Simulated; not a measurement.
A frame of ab initio MD of amorphous Si39O78 on silicon (001) on the last leg of its preparation, 596 fs into this leg, kinetic temperature 648 K, at a set volume with the inner 36 of the 72 crystal atoms held (Si19 to Si54). The leg lasts 0.6 ps and starts with fresh velocities, so the frame isn't in equilibrium. It is a model cell: composition and starting density were chosen by hand.

```
CELL_PARAMETERS angstrom
     11.60360     0.00000     0.00000
      0.00000    11.60360     0.00000
      0.00000     0.00000    24.56960
ATOMIC_POSITIONS crystal
  Si 0.14752 0.16242 0.01045
  Si 0.17570 0.49341 0.01272
  Si 0.15262 0.83274 0.01965
  Si 0.54951 0.14864 0.00296
  Si 0.44669 0.48563 0.00673
  Si 0.52729 0.82803 0.00710
  Si 0.78492 0.15560 0.01577
  Si 0.83328 0.48464 0.00683
  Si 0.78540 0.82781 0.01521
  Si 0.16978 0.99913 0.06782
  Si 0.14908 0.32249 0.07044
  Si 0.16519 0.66548 0.07194
  Si 0.50581 0.99987 0.06683
  Si 0.49412 0.31715 0.06405
  Si 0.48685 0.65689 0.05775
  Si 0.83338 0.99233 0.06469
  Si 0.82960 0.32512 0.06956
  Si 0.82578 0.65852 0.06321
  Si 0.00000 0.00000 0.12353
  Si 0.00000 0.33334 0.12353
  Si 0.00000 0.66669 0.12353
  Si 0.33334 0.00000 0.12353
  Si 0.33334 0.33334 0.12353
  Si 0.33334 0.66669 0.12353
  Si 0.66669 0.00000 0.12353
  Si 0.66669 0.33334 0.12353
  Si 0.66669 0.66669 0.12353
  Si 0.00000 0.16667 0.17916
  Si 0.00000 0.50002 0.17916
  Si 0.00000 0.83336 0.17916
  Si 0.33334 0.16667 0.17916
  Si 0.33334 0.50002 0.17916
  Si 0.33334 0.83336 0.17916
  Si 0.66669 0.16667 0.17916
  Si 0.66669 0.50002 0.17916
  Si 0.66669 0.83336 0.17916
  Si 0.16667 0.16667 0.23484
  Si 0.16667 0.50002 0.23484
  Si 0.16667 0.83336 0.23484
  Si 0.50002 0.16667 0.23484
  Si 0.50002 0.50002 0.23484
  Si 0.50002 0.83336 0.23484
  Si 0.83336 0.16667 0.23484
  Si 0.83336 0.50002 0.23484
  Si 0.83336 0.83336 0.23484
  Si 0.16667 0.00000 0.29048
  Si 0.16667 0.33334 0.29048
  Si 0.16667 0.66669 0.29048
  Si 0.50002 0.00000 0.29048
  Si 0.50002 0.33334 0.29048
  Si 0.50002 0.66669 0.29048
  Si 0.83336 0.00000 0.29048
  Si 0.83336 0.33334 0.29048
  Si 0.83336 0.66669 0.29048
  Si 0.01220 0.97672 0.34262
  Si 0.99691 0.32627 0.34974
  Si 0.00342 0.67528 0.34717
  Si 0.34278 0.97903 0.34248
  Si 0.33731 0.31394 0.34968
  Si 0.32734 0.64013 0.35552
  Si 0.65073 0.99089 0.34313
  Si 0.67031 0.32526 0.35301
  Si 0.65200 0.66981 0.34396
  Si 0.00198 0.14931 0.40247
  Si 0.98275 0.54386 0.42071
  Si 0.07949 0.84436 0.40160
  Si 0.35927 0.13973 0.39650
  Si 0.34961 0.46715 0.40698
  Si 0.27703 0.82308 0.39729
  Si 0.63584 0.14469 0.39385
  Si 0.61696 0.41066 0.43899
  Si 0.69141 0.84326 0.40349
  Si 0.72032 0.84611 0.51976
  Si 0.59979 0.52312 0.67440
  Si 0.41712 0.48129 0.82061
  Si 0.93890 0.46974 0.75526
  Si 0.94883 0.91092 0.87365
  Si 0.84701 0.09508 0.72559
  Si 0.95497 0.36491 0.86542
  Si 0.19750 0.14919 0.49790
  Si 0.19617 0.58814 0.62474
  Si 0.19479 0.82796 0.82532
  Si 0.96931 0.27595 0.66448
  Si 0.57163 0.17462 0.88548
  Si 0.63654 0.43393 0.91753
  Si 0.78513 0.03773 0.45666
  Si 0.61653 0.64620 0.82950
  Si 0.04353 0.22125 0.78012
  Si 0.00551 0.54015 0.95799
  Si 0.19234 0.17106 0.68465
  Si 0.79261 0.87643 0.77116
  Si 0.19922 0.92685 0.70585
  Si 0.53452 0.00131 0.56369
  Si 0.41987 0.04996 0.67891
  Si 0.79091 0.58228 0.50966
  Si 0.33464 0.85449 0.51687
  Si 0.19891 0.58328 0.75691
  Si 0.06300 0.75601 0.63135
  Si 0.35901 0.63620 0.56496
  Si 0.23090 0.49430 0.48166
  Si 0.61005 0.06000 0.76823
  Si 0.93212 0.80297 0.94983
  Si 0.33211 0.87013 0.92924
  Si 0.44332 0.37231 0.59297
  Si 0.90668 0.15944 0.94059
  Si 0.59125 0.25997 0.54075
  Si 0.81693 0.67171 0.69073
  Si 0.25482 0.37362 0.55688
  Si 0.78393 0.39878 0.59994
  Si 0.13109 0.89953 0.52733
  Si 0.36826 0.13934 0.94922
  O  0.98291 0.67461 0.93172
  O  0.88460 0.59877 0.46018
  O  0.87296 0.27011 0.89332
  O  0.28740 0.60195 0.50631
  O  0.49251 0.47692 0.42360
  O  0.13282 0.82601 0.67586
  O  0.65405 0.53076 0.86976
  O  0.93715 0.12843 0.77710
  O  0.72362 0.29759 0.56158
  O  0.76620 0.71100 0.53442
  O  0.31943 0.15378 0.66622
  O  0.68348 0.51528 0.47430
  O  0.06573 0.86899 0.84555
  O  0.59194 0.12058 0.53678
  O  0.60587 0.09305 0.93699
  O  0.42069 0.96591 0.53052
  O  0.89023 0.41895 0.81138
  O  0.31038 0.48592 0.99347
  O  0.45136 0.82964 0.95260
  O  0.80766 0.74697 0.74618
  O  0.85274 0.54391 0.71684
  O  0.71670 0.13193 0.73619
  O  0.96017 0.41143 0.39970
  O  0.15406 0.03469 0.53400
  O  0.66072 0.84066 0.98817
  O  0.69891 0.42957 0.64665
  O  0.28959 0.81726 0.87151
  O  0.15775 0.46146 0.60158
  O  0.70030 0.63867 0.65716
  O  0.31495 0.52551 0.78011
  O  0.20417 0.57073 0.69007
  O  0.18040 0.70863 0.77982
  O  0.24637 0.19715 0.96383
  O  0.12987 0.04479 0.69356
  O  0.48862 0.07469 0.73693
  O  0.34349 0.81751 0.45621
  O  0.63445 0.30506 0.88513
  O  0.85021 0.96116 0.72446
  O  0.81612 0.91088 0.41546
  O  0.94279 0.05200 0.89457
  O  0.93180 0.73209 0.65274
  O  0.19926 0.24350 0.54585
  O  0.31624 0.00827 0.93020
  O  0.01533 0.46200 0.90295
  O  0.74206 0.44536 0.95817
  O  0.89034 0.15885 0.67078
  O  0.31473 0.14882 0.46177
  O  0.02199 0.83885 0.99772
  O  0.34560 0.93352 0.68781
  O  0.91162 0.36869 0.62216
  O  0.85486 0.89976 0.82528
  O  0.61485 0.88484 0.56597
  O  0.58306 0.09494 0.82975
  O  0.49587 0.03570 0.62558
  O  0.96871 0.32572 0.73122
  O  0.10081 0.54938 0.45661
  O  0.50006 0.59239 0.80527
  O  0.59691 0.29764 0.47667
  O  0.07017 0.51539 0.76904
  O  0.80658 0.96170 0.51725
  O  0.05686 0.28622 0.83735
  O  0.49895 0.12117 0.41257
  O  0.11493 0.18246 0.44385
  O  0.63341 0.82468 0.46362
  O  0.66508 0.92384 0.77186
  O  0.42583 0.19840 0.89847
  O  0.17215 0.20546 0.74945
  O  0.50479 0.44993 0.94753
  O  0.39113 0.77887 0.56799
  O  0.23137 0.81156 0.96945
  O  0.89248 0.11781 0.44464
  O  0.05379 0.85328 0.57765
  O  0.82532 0.49039 0.55549
  O  0.02297 0.17929 0.97725
  O  0.21477 0.92079 0.77297
  O  0.10343 0.24839 0.64971
  O  0.04102 0.87022 0.46921
  O  0.46237 0.53972 0.57949
```

All values below come from PBE, scalar-relativistic without spin-orbit coupling (plane waves to 420 eV, PAW). Sampling: the zone centre alone; Fermi-Dirac width 0.1 eV; no spin polarisation.

Q: What forces act on the atoms?

A: 
```json
[
 {"atom": "Si1", "Fx": "-0.20", "Fy": "1.19", "Fz": "-0.13"},
 {"atom": "Si2", "Fx": "-1.25", "Fy": "0.67", "Fz": "1.34"},
 {"atom": "Si3", "Fx": "-0.78", "Fy": "-0.50", "Fz": "2.52"},
 {"atom": "Si4", "Fx": "-0.16", "Fy": "-0.56", "Fz": "0.10"},
 {"atom": "Si5", "Fx": "1.33", "Fy": "-1.19", "Fz": "0.91"},
 {"atom": "Si6", "Fx": "-0.34", "Fy": "0.45", "Fz": "2.75"},
 {"atom": "Si7", "Fx": "-1.31", "Fy": "0.61", "Fz": "0.17"},
 {"atom": "Si8", "Fx": "0.74", "Fy": "0.05", "Fz": "0.87"},
 {"atom": "Si9", "Fx": "2.55", "Fy": "-0.41", "Fz": "-0.14"},
 {"atom": "Si10", "Fx": "-0.22", "Fy": "0.48", "Fz": "0.24"},
 {"atom": "Si11", "Fx": "2.53", "Fy": "0.57", "Fz": "-1.17"},
 {"atom": "Si12", "Fx": "0.21", "Fy": "-0.71", "Fz": "-0.24"},
 {"atom": "Si13", "Fx": "-0.21", "Fy": "-0.43", "Fz": "-0.32"},
 {"atom": "Si14", "Fx": "0.66", "Fy": "0.47", "Fz": "-0.11"},
 {"atom": "Si15", "Fx": "1.04", "Fy": "0.33", "Fz": "0.77"},
 {"atom": "Si16", "Fx": "-0.28", "Fy": "0.14", "Fz": "0.90"},
 {"atom": "Si17", "Fx": "0.54", "Fy": "-0.15", "Fz": "-0.61"},
 {"atom": "Si18", "Fx": "-0.13", "Fy": "-0.23", "Fz": "0.75"},
 {"atom": "Si19", "Fx": "0.01", "Fy": "-0.09", "Fz": "-0.39"},
 {"atom": "Si20", "Fx": "-1.89", "Fy": "0.03", "Fz": "1.17"},
 {"atom": "Si21", "Fx": "-0.84", "Fy": "-0.24", "Fz": "-0.16"},
 {"atom": "Si22", "Fx": "0.61", "Fy": "0.29", "Fz": "-0.34"},
 {"atom": "Si23", "Fx": "-0.75", "Fy": "-0.61", "Fz": "-0.39"},
 {"atom": "Si24", "Fx": "0.03", "Fy": "0.11", "Fz": "-0.16"},
 {"atom": "Si25", "Fx": "0.37", "Fy": "-0.30", "Fz": "0.09"},
 {"atom": "Si26", "Fx": "-1.00", "Fy": "0.23", "Fz": "-0.19"},
 {"atom": "Si27", "Fx": "-0.80", "Fy": "-0.60", "Fz": "-0.72"},
 {"atom": "Si28", "Fx": "-0.04", "Fy": "0.06", "Fz": "0.03"},
 {"atom": "Si29", "Fx": "-0.11", "Fy": "-0.11", "Fz": "0.00"},
 {"atom": "Si30", "Fx": "-0.13", "Fy": "-0.08", "Fz": "-0.04"},
 {"atom": "Si31", "Fx": "-0.09", "Fy": "0.15", "Fz": "0.06"},
 {"atom": "Si32", "Fx": "0.09", "Fy": "0.00", "Fz": "-0.07"},
 {"atom": "Si33", "Fx": "0.08", "Fy": "-0.14", "Fz": "-0.05"},
 {"atom": "Si34", "Fx": "0.00", "Fy": "-0.16", "Fz": "0.01"},
 {"atom": "Si35", "Fx": "-0.10", "Fy": "0.08", "Fz": "0.05"},
 {"atom": "Si36", "Fx": "-0.02", "Fy": "0.03", "Fz": "0.05"},
 {"atom": "Si37", "Fx": "-0.07", "Fy": "-0.18", "Fz": "0.00"},
 {"atom": "Si38", "Fx": "-0.02", "Fy": "0.25", "Fz": "-0.02"},
 {"atom": "Si39", "Fx": "0.19", "Fy": "0.04", "Fz": "-0.13"},
 {"atom": "Si40", "Fx": "0.00", "Fy": "0.15", "Fz": "-0.11"},
 {"atom": "Si41", "Fx": "0.19", "Fy": "-0.03", "Fz": "-0.03"},
 {"atom": "Si42", "Fx": "-0.07", "Fy": "0.26", "Fz": "-0.33"},
 {"atom": "Si43", "Fx": "-0.04", "Fy": "-0.06", "Fz": "0.05"},
 {"atom": "Si44", "Fx": "0.00", "Fy": "0.05", "Fz": "0.02"},
 {"atom": "Si45", "Fx": "-0.11", "Fy": "0.03", "Fz": "-0.17"},
 {"atom": "Si46", "Fx": "1.50", "Fy": "0.13", "Fz": "-1.01"},
 {"atom": "Si47", "Fx": "0.16", "Fy": "-0.07", "Fz": "0.96"},
 {"atom": "Si48", "Fx": "0.40", "Fy": "-0.75", "Fz": "0.41"},
 {"atom": "Si49", "Fx": "-0.53", "Fy": "-0.43", "Fz": "-1.96"},
 {"atom": "Si50", "Fx": "0.29", "Fy": "-0.28", "Fz": "0.83"},
 {"atom": "Si51", "Fx": "-2.03", "Fy": "-0.23", "Fz": "0.24"},
 {"atom": "Si52", "Fx": "-0.25", "Fy": "-0.62", "Fz": "0.37"},
 {"atom": "Si53", "Fx": "0.18", "Fy": "-0.18", "Fz": "0.56"},
 {"atom": "Si54", "Fx": "-0.59", "Fy": "0.31", "Fz": "0.67"},
 {"atom": "Si55", "Fx": "-1.49", "Fy": "1.89", "Fz": "0.73"},
 {"atom": "Si56", "Fx": "-0.39", "Fy": "-1.54", "Fz": "-0.97"},
 {"atom": "Si57", "Fx": "-0.09", "Fy": "0.23", "Fz": "0.70"},
 {"atom": "Si58", "Fx": "-2.24", "Fy": "-0.27", "Fz": "0.28"},
 {"atom": "Si59", "Fx": "-0.59", "Fy": "-0.07", "Fz": "-1.38"},
 {"atom": "Si60", "Fx": "-0.04", "Fy": "1.22", "Fz": "-1.46"},
 {"atom": "Si61", "Fx": "2.17", "Fy": "-0.99", "Fz": "-1.45"},
 {"atom": "Si62", "Fx": "-0.25", "Fy": "0.30", "Fz": "-0.58"},
 {"atom": "Si63", "Fx": "2.84", "Fy": "0.68", "Fz": "0.78"},
 {"atom": "Si64", "Fx": "0.76", "Fy": "-0.17", "Fz": "0.15"},
 {"atom": "Si65", "Fx": "0.85", "Fy": "0.77", "Fz": "-0.30"},
 {"atom": "Si66", "Fx": "-1.58", "Fy": "-0.94", "Fz": "1.55"},
 {"atom": "Si67", "Fx": "0.89", "Fy": "0.16", "Fz": "1.53"},
 {"atom": "Si68", "Fx": "1.32", "Fy": "0.54", "Fz": "-0.22"},
 {"atom": "Si69", "Fx": "1.19", "Fy": "-1.17", "Fz": "-1.38"},
 {"atom": "Si70", "Fx": "-0.23", "Fy": "-0.17", "Fz": "2.04"},
 {"atom": "Si71", "Fx": "-0.27", "Fy": "2.61", "Fz": "0.01"},
 {"atom": "Si72", "Fx": "-0.13", "Fy": "-0.90", "Fz": "-1.24"},
 {"atom": "Si73", "Fx": "-2.22", "Fy": "-0.62", "Fz": "1.19"},
 {"atom": "Si74", "Fx": "1.69", "Fy": "0.38", "Fz": "-1.22"},
 {"atom": "Si75", "Fx": "-0.21", "Fy": "-0.81", "Fz": "0.13"},
 {"atom": "Si76", "Fx": "2.04", "Fy": "-0.10", "Fz": "0.28"},
 {"atom": "Si77", "Fx": "-0.62", "Fy": "2.42", "Fz": "0.92"},
 {"atom": "Si78", "Fx": "1.22", "Fy": "1.02", "Fz": "0.55"},
 {"atom": "Si79", "Fx": "-0.01", "Fy": "-0.08", "Fz": "-0.27"},
 {"atom": "Si80", "Fx": "-1.26", "Fy": "-0.41", "Fz": "-1.18"},
 {"atom": "Si81", "Fx": "-0.08", "Fy": "1.29", "Fz": "-0.89"},
 {"atom": "Si82", "Fx": "-2.07", "Fy": "-0.11", "Fz": "-4.98"},
 {"atom": "Si83", "Fx": "-0.75", "Fy": "0.13", "Fz": "-0.74"},
 {"atom": "Si84", "Fx": "-1.76", "Fy": "0.80", "Fz": "0.47"},
 {"atom": "Si85", "Fx": "-2.34", "Fy": "-0.89", "Fz": "-1.55"},
 {"atom": "Si86", "Fx": "-0.23", "Fy": "-1.79", "Fz": "-0.42"},
 {"atom": "Si87", "Fx": "1.40", "Fy": "-0.56", "Fz": "1.39"},
 {"atom": "Si88", "Fx": "0.49", "Fy": "0.32", "Fz": "-1.19"},
 {"atom": "Si89", "Fx": "0.06", "Fy": "0.64", "Fz": "0.28"},
 {"atom": "Si90", "Fx": "-2.44", "Fy": "-1.30", "Fz": "1.86"},
 {"atom": "Si91", "Fx": "0.06", "Fy": "-0.43", "Fz": "-3.37"},
 {"atom": "Si92", "Fx": "2.74", "Fy": "0.27", "Fz": "1.50"},
 {"atom": "Si93", "Fx": "0.08", "Fy": "-0.02", "Fz": "0.01"},
 {"atom": "Si94", "Fx": "-1.03", "Fy": "-0.13", "Fz": "0.50"},
 {"atom": "Si95", "Fx": "-1.26", "Fy": "-0.70", "Fz": "-2.29"},
 {"atom": "Si96", "Fx": "-0.25", "Fy": "1.99", "Fz": "3.43"},
 {"atom": "Si97", "Fx": "-1.53", "Fy": "-1.50", "Fz": "-1.62"},
 {"atom": "Si98", "Fx": "-0.69", "Fy": "-0.69", "Fz": "-2.72"},
 {"atom": "Si99", "Fx": "-0.60", "Fy": "-1.02", "Fz": "1.70"},
 {"atom": "Si100", "Fx": "-3.31", "Fy": "-2.47", "Fz": "-2.44"},
 {"atom": "Si101", "Fx": "1.66", "Fy": "-1.23", "Fz": "-0.44"},
 {"atom": "Si102", "Fx": "-0.81", "Fy": "-0.86", "Fz": "0.59"},
 {"atom": "Si103", "Fx": "-2.78", "Fy": "0.91", "Fz": "1.17"},
 {"atom": "Si104", "Fx": "0.26", "Fy": "1.46", "Fz": "0.37"},
 {"atom": "Si105", "Fx": "0.23", "Fy": "-0.29", "Fz": "-2.38"},
 {"atom": "Si106", "Fx": "0.63", "Fy": "1.23", "Fz": "0.53"},
 {"atom": "Si107", "Fx": "1.74", "Fy": "0.55", "Fz": "-1.60"},
 {"atom": "Si108", "Fx": "-1.72", "Fy": "0.75", "Fz": "0.59"},
 {"atom": "Si109", "Fx": "0.00", "Fy": "-1.64", "Fz": "-2.60"},
 {"atom": "Si110", "Fx": "-0.81", "Fy": "-2.00", "Fz": "-1.92"},
 {"atom": "Si111", "Fx": "0.72", "Fy": "-1.82", "Fz": "1.42"},
 {"atom": "O112", "Fx": "-0.12", "Fy": "-1.37", "Fz": "0.29"},
 {"atom": "O113", "Fx": "-0.15", "Fy": "-0.15", "Fz": "0.54"},
 {"atom": "O114", "Fx": "0.45", "Fy": "-1.06", "Fz": "2.08"},
 {"atom": "O115", "Fx": "2.95", "Fy": "4.58", "Fz": "2.66"},
 {"atom": "O116", "Fx": "-0.39", "Fy": "-0.54", "Fz": "0.23"},
 {"atom": "O117", "Fx": "0.88", "Fy": "0.31", "Fz": "1.39"},
 {"atom": "O118", "Fx": "0.08", "Fy": "0.61", "Fz": "0.19"},
 {"atom": "O119", "Fx": "0.96", "Fy": "0.76", "Fz": "-0.27"},
 {"atom": "O120", "Fx": "-0.30", "Fy": "-0.14", "Fz": "0.89"},
 {"atom": "O121", "Fx": "-0.30", "Fy": "1.45", "Fz": "-0.25"},
 {"atom": "O122", "Fx": "2.61", "Fy": "0.14", "Fz": "-0.27"},
 {"atom": "O123", "Fx": "0.22", "Fy": "-0.07", "Fz": "0.21"},
 {"atom": "O124", "Fx": "2.28", "Fy": "-0.63", "Fz": "-0.18"},
 {"atom": "O125", "Fx": "-0.57", "Fy": "-1.67", "Fz": "0.81"},
 {"atom": "O126", "Fx": "0.16", "Fy": "0.54", "Fz": "0.40"},
 {"atom": "O127", "Fx": "-1.09", "Fy": "0.57", "Fz": "-1.09"},
 {"atom": "O128", "Fx": "-1.21", "Fy": "0.77", "Fz": "1.04"},
 {"atom": "O129", "Fx": "-0.45", "Fy": "0.15", "Fz": "-0.78"},
 {"atom": "O130", "Fx": "0.78", "Fy": "-0.61", "Fz": "-1.46"},
 {"atom": "O131", "Fx": "-0.37", "Fy": "0.35", "Fz": "0.27"},
 {"atom": "O132", "Fx": "1.43", "Fy": "-1.15", "Fz": "0.78"},
 {"atom": "O133", "Fx": "-2.34", "Fy": "0.56", "Fz": "1.13"},
 {"atom": "O134", "Fx": "-0.19", "Fy": "0.84", "Fz": "0.75"},
 {"atom": "O135", "Fx": "0.19", "Fy": "2.47", "Fz": "-1.02"},
 {"atom": "O136", "Fx": "-1.27", "Fy": "-0.26", "Fz": "-0.81"},
 {"atom": "O137", "Fx": "-2.12", "Fy": "0.47", "Fz": "1.87"},
 {"atom": "O138", "Fx": "0.78", "Fy": "-0.39", "Fz": "-0.85"},
 {"atom": "O139", "Fx": "1.24", "Fy": "-1.79", "Fz": "-1.61"},
 {"atom": "O140", "Fx": "-0.27", "Fy": "0.55", "Fz": "0.95"},
 {"atom": "O141", "Fx": "-1.48", "Fy": "-0.44", "Fz": "-0.19"},
 {"atom": "O142", "Fx": "0.62", "Fy": "0.28", "Fz": "1.72"},
 {"atom": "O143", "Fx": "0.25", "Fy": "2.60", "Fz": "2.94"},
 {"atom": "O144", "Fx": "-1.17", "Fy": "0.65", "Fz": "0.94"},
 {"atom": "O145", "Fx": "0.22", "Fy": "-0.50", "Fz": "-1.40"},
 {"atom": "O146", "Fx": "-0.10", "Fy": "0.06", "Fz": "-1.43"},
 {"atom": "O147", "Fx": "0.89", "Fy": "-0.41", "Fz": "-1.67"},
 {"atom": "O148", "Fx": "-0.59", "Fy": "-0.33", "Fz": "0.41"},
 {"atom": "O149", "Fx": "0.88", "Fy": "-2.27", "Fz": "-0.69"},
 {"atom": "O150", "Fx": "-0.64", "Fy": "0.33", "Fz": "0.51"},
 {"atom": "O151", "Fx": "-0.33", "Fy": "-0.55", "Fz": "0.67"},
 {"atom": "O152", "Fx": "-2.51", "Fy": "-1.34", "Fz": "1.33"},
 {"atom": "O153", "Fx": "0.20", "Fy": "0.75", "Fz": "0.43"},
 {"atom": "O154", "Fx": "0.54", "Fy": "-0.30", "Fz": "-0.14"},
 {"atom": "O155", "Fx": "-0.29", "Fy": "-0.83", "Fz": "-1.01"},
 {"atom": "O156", "Fx": "0.30", "Fy": "0.25", "Fz": "0.84"},
 {"atom": "O157", "Fx": "0.67", "Fy": "0.80", "Fz": "-0.63"},
 {"atom": "O158", "Fx": "0.57", "Fy": "-0.52", "Fz": "0.10"},
 {"atom": "O159", "Fx": "-0.37", "Fy": "0.99", "Fz": "0.29"},
 {"atom": "O160", "Fx": "-2.53", "Fy": "-0.30", "Fz": "0.09"},
 {"atom": "O161", "Fx": "1.48", "Fy": "-1.82", "Fz": "1.94"},
 {"atom": "O162", "Fx": "0.64", "Fy": "-0.18", "Fz": "2.45"},
 {"atom": "O163", "Fx": "1.96", "Fy": "0.22", "Fz": "-0.91"},
 {"atom": "O164", "Fx": "0.31", "Fy": "1.49", "Fz": "1.21"},
 {"atom": "O165", "Fx": "0.84", "Fy": "0.45", "Fz": "0.15"},
 {"atom": "O166", "Fx": "0.51", "Fy": "0.75", "Fz": "-1.02"},
 {"atom": "O167", "Fx": "1.73", "Fy": "-1.08", "Fz": "0.76"},
 {"atom": "O168", "Fx": "-0.42", "Fy": "0.63", "Fz": "-0.66"},
 {"atom": "O169", "Fx": "-0.15", "Fy": "0.16", "Fz": "-0.75"},
 {"atom": "O170", "Fx": "-0.08", "Fy": "0.20", "Fz": "-0.40"},
 {"atom": "O171", "Fx": "-1.14", "Fy": "-0.37", "Fz": "-1.00"},
 {"atom": "O172", "Fx": "0.99", "Fy": "-0.48", "Fz": "-0.77"},
 {"atom": "O173", "Fx": "0.45", "Fy": "0.65", "Fz": "-0.39"},
 {"atom": "O174", "Fx": "-1.34", "Fy": "-0.57", "Fz": "0.33"},
 {"atom": "O175", "Fx": "0.96", "Fy": "0.44", "Fz": "1.02"},
 {"atom": "O176", "Fx": "-3.12", "Fy": "1.44", "Fz": "0.13"},
 {"atom": "O177", "Fx": "2.25", "Fy": "0.97", "Fz": "-3.11"},
 {"atom": "O178", "Fx": "-1.50", "Fy": "1.45", "Fz": "1.67"},
 {"atom": "O179", "Fx": "1.88", "Fy": "0.48", "Fz": "-0.67"},
 {"atom": "O180", "Fx": "-0.54", "Fy": "-3.09", "Fz": "-1.07"},
 {"atom": "O181", "Fx": "2.73", "Fy": "0.04", "Fz": "-2.75"},
 {"atom": "O182", "Fx": "1.67", "Fy": "1.41", "Fz": "-0.31"},
 {"atom": "O183", "Fx": "0.05", "Fy": "-1.29", "Fz": "1.21"},
 {"atom": "O184", "Fx": "0.33", "Fy": "1.83", "Fz": "-0.24"},
 {"atom": "O185", "Fx": "0.64", "Fy": "-0.05", "Fz": "-0.02"},
 {"atom": "O186", "Fx": "0.03", "Fy": "-0.65", "Fz": "0.88"},
 {"atom": "O187", "Fx": "-0.41", "Fy": "0.44", "Fz": "-0.31"},
 {"atom": "O188", "Fx": "2.10", "Fy": "0.06", "Fz": "0.17"},
 {"atom": "O189", "Fx": "-0.15", "Fy": "-0.46", "Fz": "-0.37"}
]
```
(forces in eV/Å)
